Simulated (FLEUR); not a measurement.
## Several settings converged on Ge (R-3m, 2 atoms in the cell)

```
Ge
1.0
    0.00000     2.84314     2.84314
    2.84314     0.00000     2.84314
    2.84314     2.84314     0.00000
Ge
2
Direct
  0.00508   0.00508   0.00508
  0.25000   0.25000   0.25000
```

Base method: PBE, all-electron FLAPW (FLEUR), scalar-relativistic valence in FLEUR.

Base settings: Kmax = 3.8 1/bohr; GmaxXC = 15.2 1/bohr; xcFunctional = pbe; jspins = 1; l_soc = F; mode = hist; fermiSmearingEnergy = 0.00036749 Htr; mesh (inpgen div1-3) = 3 3 3; inpgen gamma flag = false; Gmax = 15.2 1/bohr.

Core times come from one kind of shared machine, to one figure; runs under 30 s give none.

**Shifted k-point meshes**

Only quantities that move along the ladder and can be compared are tabulated.

| kpt_div | free energy less the last step's (meV/atom) | largest difference of a force vector from the last step's (eV/Å) | core time / last (rough) |
|---|---|---|---|
| 2 2 2 | 101.29 | 0.713 | – |
| 6 6 6 | 1.42 | 0.039 | 0.06 |
| 10 10 10 | 0.16 | 0.011 | 0.1 |
| 14 14 14 | 0.05 | 0.003 | 0.7 |
| 18 18 18 | 0.00 | 0.000 | 1 |

Coarsest kpt_div that holds the forces within 0.01 eV/Å of the last step, with all finer ones: 14 14 14; the step before is off by 0.011 eV/Å.

Coarsest kpt_div that holds the free energy within 5 meV/atom of the last step, with all finer ones: 6 6 6, at about 0.06 of the last step's time; the step before is off by 100 meV/atom.

**The k-point mesh at a smearing width of 0.05 eV**

In this ladder: fermiSmearingEnergy = 0.00183747 Htr. Moved along: kpt_gamma.

The second cell is the first with its lattice scaled by 0.98.

Only quantities that move along the ladder and can be compared are tabulated.

| kpt_div | free energy less the last step's (meV/atom) | energy of the compressed cell less the first (meV/atom) | largest difference of a force vector from the last step's (eV/Å) | core time / last (rough) |
|---|---|---|---|---|
| 4 4 4 | 126.00 | 48.72 | 0.123 | – |
| 6 6 6 | 21.74 | 41.41 | 0.030 | 0.07 |
| 9 9 9 | 2.09 | 43.40 | 0.005 | 0.1 |
| 13 13 13 | 0.55 | 43.09 | 0.002 | 0.2 |
| 16 16 16 | 0.00 | 43.63 | 0.000 | 1 |

Coarsest kpt_div that holds the energy of the compressed cell less the first within 2 meV/atom of the last step, with all finer ones: 9 9 9, at about 0.1 of the last step's time; the step before is off by 2.2 meV/atom.

Coarsest kpt_div that holds the forces within 0.02 eV/Å of the last step, with all finer ones: 9 9 9, at about 0.1 of the last step's time; the step before is off by 0.030 eV/Å.

Coarsest kpt_div that holds the free energy within 5 meV/atom of the last step, with all finer ones: 9 9 9, at about 0.1 of the last step's time; the step before is off by 22 meV/atom.

**The mesh under tetrahedron occupations**

In this ladder: mode = tetra; fermiSmearingEnergy = 0.0001 Htr; kpt_gamma = true.

Only quantities that move along the ladder and can be compared are tabulated.

| kpt_div | free energy less the last step's (meV/atom) | largest difference of a force vector from the last step's (eV/Å) | core time / last (rough) |
|---|---|---|---|
| 4 4 4 | 127.89 | 0.045 | – |
| 6 6 6 | 21.91 | 0.011 | 0.1 |
| 10 10 10 | 1.61 | 0.001 | 0.5 |
| 15 15 15 | 0.00 | 0.000 | 1 |

Coarsest kpt_div that holds the forces within 0.005 eV/Å of the last step, with all finer ones: 10 10 10; the step before is off by 0.011 eV/Å.

Coarsest kpt_div that holds the free energy within 5 meV/atom of the last step, with all finer ones: 10 10 10; the step before is off by 22 meV/atom.

On the base run: the starting cell has typed, rounded lattice constants, without a prior relaxation at this level. Its lattice was rescaled by up to half a per cent. One atom was moved a little off its site on purpose. Values depend on the basis (sphere radii, cutoffs, local orbitals), which need not be converged.
